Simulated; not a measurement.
Functionals compared on H2O on monolayer 1H WS2, one in a 3x3 cell, started at the site 'top S', in the program (plane waves, PAW). The structure was relaxed with PBE; the other rows are single points on it, each with its references at the same level. Cutoff 420 eV (500 eV for r2SCAN). All four functionals used the same 2x2x1 mesh.

Host crystal: monolayer 1H WS2, with a band gap (PBE, scalar-relativistic without spin-orbit coupling).

Model: 30-atom slab, 2x2x1 mesh, Fermi-Dirac 0.01 eV, dipole correction, 1 atoms held, the rest relaxed; no symmetry held; no spin, no spin-orbit, no U, no dispersion correction. At the end no host atom lies within bonding distance. In PBE it is, or lies within 0.03 eV of, the lowest of the starts that converged. These notes are the PBE run's. Adsorption energies are against H2O(g). A negative adsorption energy means that the adsorbate is more stable on the surface than in its reference.

```tsv
functional	adsorption energy (eV)	rough cost of the single point
PBE	-0.02	–
RPBE	-0.01	roughly 50 core-seconds
r2SCAN	-0.03	around 2.1 core-minutes (rough)
HSE06	-0.01	about 40 core-minutes (a rough figure)
```

The program is an electronic-structure code.
